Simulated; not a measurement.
# Note on Cu wires along [100]

Levels: PBE (plane waves to 420 eV, PAW). Each body is periodic along its axis alone, with about 11 Å of vacuum beside it. Idealised models, cut from the bulk lattice. Each keeps the symmetry and period of its start, and lower forms weren't sought.

| atoms a period | period (Å) | width (Å) | energy over the bulk (meV/atom) | ideal conductance (e²/h) |
|---|---|---|---|---|
| 9 | 2.49 | 5.9 | 653 | – |
| 13 | 2.56 | 8.2 | 646 | 18 |
| 25 | 2.56 | 11.8 | 405 | 38 |

The energy over the bulk goes from 653 to 405 meV/atom as the share of surface atoms falls. Spread over a cylinder 2.5 Å wider than the nuclei (energy × atoms / period / circumference), it is a surface energy of 1.4 J/m² for the thinnest wire and 1.4 J/m² for the thickest; edges and the choice of radius enter both.

Modes grow with the section: 18 at 13 atoms a period and 38 at 25, or 3.5 and 3.9 for each atom per Å of length.
